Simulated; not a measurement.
A periodic model of liquid or glassy (it is in mid-quench) Sn$_{26}$O$_{30}$: The frame is taken from the quench, at a set temperature of 1232 K (mean kinetic temperature of the ramp that ends there 1388 K), run with the CHGNet potential and a short-range wall. O atoms were pushed apart under 1.9 Å during the dynamics, to hinder bonds among them. The volume is set by the preparation, not predicted. It is a model cell: composition and starting density were chosen by hand, and all elements were melted together. Formal charges balance with a mix of Sn(II) and Sn(IV). Levels lie close to the Fermi energy in this frame, and no moments were tried. The stretch lasted under a few ps.

```
CELL_PARAMETERS angstrom
     10.01253     0.00000     0.00000
      0.00000    10.01253     0.00000
      0.00000     0.00000    10.01253
ATOMIC_POSITIONS crystal
  Sn 0.35274 0.60814 0.99791
  Sn 0.20051 0.34924 0.83757
  Sn 0.23582 0.91636 0.24679
  Sn 0.07161 0.65632 0.77861
  Sn 0.74133 0.45981 0.06702
  Sn 0.55833 0.83465 0.15242
  Sn 0.41021 0.15920 0.41681
  Sn 0.08418 0.39833 0.23827
  Sn 0.82228 0.92216 0.87356
  Sn 0.40938 0.27371 0.09693
  Sn 0.52794 0.19324 0.82493
  Sn 0.74926 0.63623 0.83322
  Sn 0.77606 0.03630 0.26542
  Sn 0.07219 0.06478 0.57914
  Sn 0.31572 0.68747 0.42370
  Sn 0.89633 0.18153 0.98018
  Sn 0.10665 0.38546 0.52880
  Sn 0.01414 0.70335 0.12489
  Sn 0.96406 0.76807 0.42849
  Sn 0.69343 0.06098 0.59167
  Sn 0.67827 0.65483 0.37970
  Sn 0.44345 0.83619 0.74393
  Sn 0.82680 0.35738 0.38000
  Sn 0.84242 0.35485 0.69028
  Sn 0.45266 0.47820 0.59351
  Sn 0.22589 0.98195 0.92001
  O  0.50482 0.21074 0.60531
  O  0.96354 0.56637 0.28793
  O  0.60050 0.02403 0.43216
  O  0.92421 0.48435 0.53543
  O  0.28571 0.17362 0.87325
  O  0.17576 0.24192 0.64730
  O  0.32762 0.98887 0.08595
  O  0.61795 0.99847 0.78109
  O  0.23477 0.74096 0.87226
  O  0.23939 0.71134 0.18188
  O  0.83314 0.94595 0.48292
  O  0.84130 0.13916 0.77929
  O  0.25808 0.45521 0.37286
  O  0.00071 0.00966 0.01508
  O  0.48292 0.78816 0.92809
  O  0.28095 0.98915 0.45596
  O  0.38375 0.39476 0.79204
  O  0.98496 0.24272 0.44131
  O  0.73259 0.26102 0.54150
  O  0.18524 0.50846 0.68190
  O  0.13851 0.72641 0.55073
  O  0.60564 0.32726 0.12770
  O  0.67526 0.45393 0.76341
  O  0.65385 0.76778 0.69862
  O  0.05835 0.88621 0.31553
  O  0.99915 0.38605 0.83732
  O  0.82054 0.85402 0.21438
  O  0.23957 0.41449 0.03334
  O  0.61715 0.64395 0.11174
  O  0.69724 0.00900 0.01767
```

Calculation: PBE, scalar-relativistic without spin-orbit coupling (plane waves to 420 eV, PAW). Sampling: the zone centre alone; Fermi-Dirac width 0.1 eV; no spin polarisation. One k-point is coarse where levels lie close to the Fermi energy, as here: forces can move by some tenths of an eV/Å on a denser mesh.

Q: What static pressure (without the ions' kinetic part) does the frame have on this sampling and cutoff?

A: 2.72 GPa

Q: List the forces that the calculation returns.

A: 
```csv
atom,Fx,Fy,Fz
Sn1,0.92,1.19,0.11
Sn2,-0.98,0.05,-0.99
Sn3,1.96,-0.03,1.29
Sn4,0.02,0.83,-1.50
Sn5,-0.20,0.24,1.02
Sn6,0.69,0.65,-2.22
Sn7,1.16,-1.03,1.00
Sn8,1.35,-0.28,-2.06
Sn9,-0.71,-0.15,0.39
Sn10,0.24,-0.66,0.62
Sn11,-0.89,0.91,-0.15
Sn12,-0.72,1.37,-1.04
Sn13,0.17,1.06,0.65
Sn14,0.44,-0.86,-0.18
Sn15,-0.81,-0.01,0.59
Sn16,-0.40,1.08,1.30
Sn17,1.96,2.22,0.31
Sn18,-0.79,0.54,-0.27
Sn19,-2.43,-1.78,3.14
Sn20,0.95,-0.35,1.59
Sn21,0.56,0.46,-0.14
Sn22,1.40,0.26,-1.61
Sn23,-2.28,0.10,-1.06
Sn24,-0.58,-0.26,1.53
Sn25,0.25,-1.67,2.43
Sn26,-2.34,-0.17,-1.96
O27,-0.96,-0.22,0.81
O28,1.12,1.27,-0.87
O29,-2.53,-0.02,-3.34
O30,-0.36,-0.86,0.92
O31,0.61,-0.82,0.90
O32,-0.29,-0.24,-0.53
O33,0.30,0.38,1.66
O34,-0.63,0.50,-2.05
O35,-0.76,-1.43,0.01
O36,-0.54,0.00,0.08
O37,0.59,0.76,0.65
O38,0.18,0.70,-1.12
O39,-1.44,-0.18,1.13
O40,1.25,-0.22,-0.58
O41,0.57,-0.40,2.42
O42,-0.17,1.14,-0.94
O43,2.66,1.56,-1.15
O44,1.72,-1.15,0.27
O45,1.09,0.30,0.32
O46,-0.14,-0.54,-0.06
O47,-0.53,0.22,-1.05
O48,-0.14,0.37,-0.04
O49,0.24,-0.53,-0.62
O50,-0.04,-1.84,-0.02
O51,0.18,1.42,-2.02
O52,-0.37,-0.39,0.12
O53,-0.61,-2.54,0.13
O54,-1.18,0.12,0.24
O55,0.64,-1.20,1.04
O56,0.57,0.13,0.86
```
(forces in eV/Å)
